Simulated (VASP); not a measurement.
TiN: energy against volume

TiN (rock salt, Fm-3m, 9.303 Å³/atom and stress up to 0.17 GPa in the relaxed cell, cube axes along x, y and z) under an equal strain ε along all three axes. PBEsol in VASP (plane waves, PAW), 600 eV, 18×18×18 Γ-centred mesh, Methfessel-Paxton smearing 0.10 eV; ions are relaxed, or left where forces stay under 0.02 eV/Å, within the symmetry of each cell.

Here V stands for volume and E for E less E0.

```csv
volume (Å³/atom),E less E0 (meV/atom),pressure (GPa)
8.4906,?,?
8.7559,33.82,20.40
8.8906,18.82,14.73
9.0267,8.31,9.43
9.1641,2.11,4.47
9.3030,0.00,-0.17
9.4432,1.78,-4.50
9.5849,7.30,-8.53
9.7279,16.34,-12.31
9.8724,28.75,-15.82
```

Task: Fit E against V with the third-order Birch-Murnaghan form, a cubic in V^(-2/3), and predict the withheld value at V = 8.4906.

Result: With u = V^(-2/3) - 0.226, the rows have u = 0.009396, 0.007013, 0.004664, 0.002353, 0.000074, -0.002169, -0.004380, -0.006558, -0.008704. Least squares gives E = -0.004 + 0.08·u + 381283·u² + 196586·u³. Residuals (row less fit): -0.001, 0.003, 0.000, 0.000, 0.002, -0.008, 0.006, 0.002, -0.002; standard error 0.005 (degrees of freedom: 5). Its minimum lies at u = 0.000000, so V0 = (0.226000)^(-3/2) = 9.308. There d²E/du² = 762600 and d³E/du³ = 1180000, so B0 = (4/9) × 9.308^(-7/3) × 762600 × 0.160218 = 298 GPa (the last factor turns the table's units into GPa), and B0' = 4 + (2/3) × 0.226000 × (1180000)/762600 = 4.2. B0' rests on the cubic coefficient alone and has a standard error well under 0.1 from these residuals. At the withheld row, u = 0.014275, so E = -0.004 + 0.08 × 0.014275 + 381283 × 0.014275² + 196586 × 0.014275³ = 78.265 meV/atom. The calculation gives 78.23 meV/atom, 0.035 meV/atom below the prediction (0.0 % of the range of E in the table). The row lies outside the fitted rows, so this is an extrapolation. The scatter of the fitted rows lies at the last printed digit.

In a metal these values are sensitive to mesh and smearing; energies are taken to zero smearing, stresses follow the free energy. The runs aren't spin-polarised. Other structures, which can take over under pressure, weren't tried. The same form fitted to the pressure column gives B0' = 4.2; series where the two differ by over 0.4 aren't shown. For TiN: the electron count is odd and the run is not spin-polarised, which forces a metal. Rows are the converged runs of the series near zero and its far end, less any whose ions stayed unrelaxed beside relaxed ones; series whose fitted rows scatter by over a few per cent of the range, as at a crossing or softening among them, aren't shown in this form.
